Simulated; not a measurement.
```xyz
2
Lattice="0.0000 2.7058 2.7058 2.8022 -0.0964 2.8022 2.8022 2.8022 -0.0964" Properties=species:S:1:pos:R:3 pbc="T T T"
Te     4.1786     4.0587     4.0587
Be     0.0247     0.0000     0.0000
```

No spin polarisation.

The values are results of PBEsol (PAW; 420 eV plane waves; scalar-relativistic without spin-orbit coupling), not measurements. Settings: 10×10×10 k-points, 0.05 eV Fermi–Dirac smearing.

Task: What gap character does the calculation give?

Result: Indirect, Γ → X.

Task: What band gap does the calculation give?

Result: 1.30 eV.

Task: Predict the stress (xx, yy, zz, yz, xz, xy; compression positive).

Result: (-0.06, 0.27, 0.27, 3.51, 0.00, 0.00) GPa.

With Te present, leaving out spin-orbit coupling can change the band edges. The cells carry an imposed strain or load. No phonon test of stability was made. The cell was made from BeTe in the zinc blende structure (space group F-43m, No. 216) by this change: tensor shear ε_yz = −3.44 %.
